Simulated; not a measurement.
Consider In vacancy in InPd (Pm-3m), neutral cell. All values below come from PBE, PAW (plane waves to 420 eV).

Cell of 36 host sites held at the relaxed PBE lattice; a 2×2×3 k-point mesh shifted by half a step; Fermi-Dirac width 0.10 eV, spin-restricted; finite-size errors left in. No zero-point or tunnelling terms. Forms of the defect that were not tried may lie lower. The start lies 0.30 eV above the lowest site run (PBE).

Barriers: single points on a 3×3×4 k-point mesh shifted by half a step at the bands' geometries (they differ from the bands' own by up to 0.07 eV, and are uncertain by about as much).

Relaxed starting cell (atoms counted from 1):

```
In17Pd18
1.0
    9.91897     0.00000     0.00000
    0.00000     9.91897     0.00000
    0.00000     0.00000     6.61264
In Pd
17 18
Cartesian
 -0.01105   0.00286   3.32187
 -0.00978   3.16217   0.01309
 -0.00956   3.32958   3.31914
 -0.00913   6.76577   0.01273
 -0.00850   6.59801   3.31908
  3.14909   0.00463   0.01245
  3.31608   0.00448   3.31989
  3.29188   3.30440   0.01305
  3.30898   3.32166   3.31836
  3.29293   6.62054   0.01252
  3.31001   6.60371   3.31856
  6.75381   0.00390   0.01293
  6.58473   0.00374   3.31909
  6.60716   3.30707   0.01314
  6.58961   3.32416   3.31752
  6.60525   6.61911   0.01299
  6.58780   6.60197   3.31848
  1.66879   1.68277   1.72929
  1.67078   1.68477   4.91007
  1.60876   4.96364   1.62038
  1.61028   4.96270   5.01649
  1.67204   8.24311   1.72830
  1.67288   8.24192   4.91005
  4.95017   1.62042   1.62069
  4.95263   1.62303   5.01678
  4.94748   4.96200   1.66370
  4.94779   4.96144   4.97281
  4.94956   8.30609   1.62054
  4.95061   8.30500   5.01711
  8.22891   1.68477   1.72932
  8.22662   1.68811   4.90942
  8.29242   4.96471   1.62132
  8.29195   4.96438   5.01657
  8.22708   8.23986   1.72895
  8.22576   8.23800   4.90933
```

End state 1 differs by these moves (Å; atoms that move under 0.08 Å are left out):

| atom | element | Δx | Δy | Δz |
|---|---|---|---|---|
| 2 | In | 0.01 | 0.14 | 0.00 |
| 4 | In | 0.01 | -0.15 | 0.00 |
| 6 | In | -3.00 | 0.00 | 0.00 |
| 8 | In | 0.01 | -0.14 | 0.00 |
| 10 | In | 0.01 | 0.14 | 0.00 |
| 12 | In | -0.29 | 0.00 | 0.00 |
| 24 | Pd | 0.03 | 0.06 | 0.11 |
| 25 | Pd | 0.03 | 0.06 | -0.11 |
| 28 | Pd | 0.04 | -0.06 | 0.11 |
| 29 | Pd | 0.03 | -0.06 | -0.11 |
| 30 | Pd | 0.04 | -0.06 | -0.11 |
| 31 | Pd | 0.04 | -0.07 | 0.11 |
| 34 | Pd | 0.04 | 0.06 | -0.11 |
| 35 | Pd | 0.04 | 0.07 | 0.11 |

Q: What is the computed forward and backward barriers to end state 1 (PBE, PAW)?

A: forward 0.45 eV, backward 0.45 eV; at the saddle point atom 6 has neighbours 4 Pd at 2.65 Å. The saddle point's order was not checked, and it lies on a symmetry element of the cell, where a band can be held.

End state 2 differs by these moves (Å; atoms that move under 0.08 Å are left out):

```csv
atom,element,Δx,Δy,Δz
1,In,0.04,0.04,0.20
2,In,0.07,-0.12,-0.08
6,In,-0.12,0.07,-0.08
9,In,-0.05,-0.05,0.05
19,Pd,-1.63,-1.63,1.56
22,Pd,-0.05,0.07,0.02
23,Pd,0.07,-0.09,-0.02
28,Pd,-0.01,0.07,-0.04
30,Pd,0.08,-0.05,0.02
31,Pd,-0.08,0.06,-0.02
32,Pd,0.07,-0.01,-0.05
34,Pd,0.06,0.06,0.03
35,Pd,-0.06,-0.06,0.00
```

Q: Estimate the forward and backward barriers to end state 2 that PBE, PAW returns for this input.

A: forward 0.36 eV, backward 0.66 eV; at the saddle point atom 19 has neighbours 3 In at 2.72, 2 In at 3.35, In at 3.45; 2 Pd at 2.87, Pd at 2.93 Å. The saddle point's order was not checked, and it lies on a symmetry element of the cell, where a band can be held.
